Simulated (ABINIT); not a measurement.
ABINIT run on CaF₂ (Fm-3m, 3 atoms in the cell): self-consistent single point.

Level of theory: PBEsol, PAW (JTH v2.0 PBE PAW, files made for PBE) (plane waves; ABINIT).

```
CELL_PARAMETERS angstrom
      0.00000     2.76630     2.76630
      2.76630     0.00000     2.76630
      2.76630     2.76630     0.00000
ATOMIC_POSITIONS crystal
  Ca 0.00000 0.00000 0.00000
  F  0.75000 0.75000 0.75000
  F  0.25000 0.25000 0.25000
```

Reference input (self-consistent single point, DFT, PBE, plane waves, PAW (JTH v2.0 PBE PAW)): pseudos = [Ca.GGA_PBE-JTH.xml, F.GGA_PBE-JTH.xml]; ecut = 24 Ha; pawecutdg = 48 Ha; pawxcdev = 0; ixc = 11; occopt = 1; ngkpt = 7 7 7; nshiftk = 1; shiftk = 0 0 0; potentials = JTH v2.0 PBE PAW; nband = 16; kptopt = 1. This run's input differs from it in these lines:

```diff
@@ -20,3 +20,3 @@
 pawxcdev 0
-ixc 11
+ixc -116133
 occopt 1
```

The program printed (abridged):

```
--- !BeginCycle
solver: {iscf: 17, nstep: 60, nline: 4, wfoptalg: 10, }
tolerances: {tolvrs: 1.00E-10, }
...

     iter   Etot(hartree)      deltaE(h)  residm     nres2
 ETOT  1  -85.879075323039    -8.588E+01 1.142E-01 1.715E+01
 ETOT  2  -85.896456383387    -1.738E-02 1.133E-02 1.140E+01
 ETOT  3  -85.888008360823     8.448E-03 4.269E-03 6.657E-01
 ETOT  4  -85.888716316730    -7.080E-04 2.239E-03 2.692E-02
 ETOT  5  -85.888845389261    -1.291E-04 1.775E-03 4.185E-03
   [... 2 lines left out ...]
 ETOT  8  -85.888945180663    -1.141E-07 1.229E-03 2.097E-07
 ETOT  9  -85.888945189105    -8.442E-09 7.312E-04 1.233E-08
 ETOT 10  -85.888945189324    -2.189E-10 6.635E-04 4.331E-10
 ETOT 11  -85.888945189329    -5.301E-12 3.504E-04 2.388E-11
 At SCF step   11       nres2   =  2.39E-11 < tolvrs=  1.00E-10 =>converged.

 Cartesian components of stress tensor (hartree/bohr^3)
  sigma(1 1)=  1.67815638E-04  sigma(3 2)=  0.00000000E+00
  sigma(2 2)=  1.67815638E-04  sigma(3 1)=  0.00000000E+00
  sigma(3 3)=  1.67815638E-04  sigma(2 1)=  0.00000000E+00

 ----iterations are completed or convergence reached----

 reduced coordinates (array xred) for    3 atoms
       0.000000000000      0.000000000000      0.000000000000
       0.750000000000      0.750000000000      0.750000000000
       0.250000000000      0.250000000000      0.250000000000
 cartesian forces (eV/Angstrom) at end:
    1     -0.00000000000000    -0.00000000000000    -0.00000000000000
    2     -0.00000000000000    -0.00000000000000    -0.00000000000000
   [... lines left out ...]
 Fermi (or HOMO) energy (hartree) =   0.00802   Average Vxc (hartree)=  -0.35246
 Fermi (or HOMO) energy (eV) =   0.21810   Average Vxc (eV)=  -9.59089
   [... lines left out ...]
local_psp           : -7.48204518902539E+01
total_energy        : -8.58889466078605E+01
total_energy_eV     : -2.33715709547754E+03
...

-Cartesian components of stress tensor (GPa)         [Pressure= -4.9373E+00 GPa]
- sigma(1 1)=  4.93730570E+00  sigma(3 2)=  0.00000000E+00
- sigma(2 2)=  4.93730570E+00  sigma(3 1)=  0.00000000E+00
- sigma(3 3)=  4.93730570E+00  sigma(2 1)=  0.00000000E+00

 Calculation completed.
```

The run converged in 11 iterations. Against the reference run the pressure goes from -1.28 to -4.94 GPa and the gap on the mesh goes from 7.091 to 6.914 eV.

The starting cell comes from a database of computed structures (which also holds hypothetical and non-ambient phases and stackings), without a prior relaxation at this level. Its lattice was rescaled by a random factor within 2.5 % of one. The potentials were made for another functional than the one used. With a pressure of about -5 GPa the cell is away from its equilibrium volume at this level.

Cost on one core of a shared machine: roughly 30 s.
